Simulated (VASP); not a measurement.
**BP: band gap against strain**

BP (zinc blende, F-43m, 11.635 Å³/atom and stress up to 0.01 GPa in the relaxed cell, cube axes along x, y and z) under an equal strain ε along x and y, with z held. r2SCAN in VASP (plane waves, PAW), 600 eV, 12×12×12 Γ-centred mesh, Gaussian smearing 0.05 eV; ions are relaxed, or left where forces stay under 0.02 eV/Å, within the symmetry of each cell. Gaps are the smallest on the run's k-mesh, which can miss an edge that lies off it, without spin-orbit coupling; in all rows the valence edge lies at Γ and the conduction edge at about 1.2 Å⁻¹ from Γ.

Here s stands for strain and Eg for gap.

```
strain (%)  gap (eV)
----------  --------
-3.00              ?
-1.50           1.27
-1.00           1.33
-0.50           1.38
0.00            1.44
```

Using a straight line, estimate the missing Eg at s = -3.00 from the other rows, showing the fit.

Means: s -0.75000, Eg 1.355. About the means, the sum of products is 0.14000 and the sum of squares of s is 1.2500; the slope is their ratio. Least squares gives Eg = 1.439 + 0.1120·s. Residuals (row less fit): -0.001, 0.003, -0.003, 0.001; standard error 0.003 (degrees of freedom: 2). Over these rows the gap moves by 11.2 ± 0.3 eV per unit strain. At the withheld row, Eg = 1.439 + 0.1120 × (-3.0) = 1.103 eV. The calculation gives 1.10 eV, which the fit meets to the printed digits. The row lies outside the fitted rows, so this is an extrapolation. The scatter of the fitted rows lies at the last printed digit.

Rows are the converged runs of the series near zero and its far end; series whose fitted rows scatter by over a few per cent of the range, as at a crossing or softening among them, aren't shown in this form, nor equations of state whose B0' disagrees with the runs' pressures. Most that stay on the fit to the last digits aren't either.
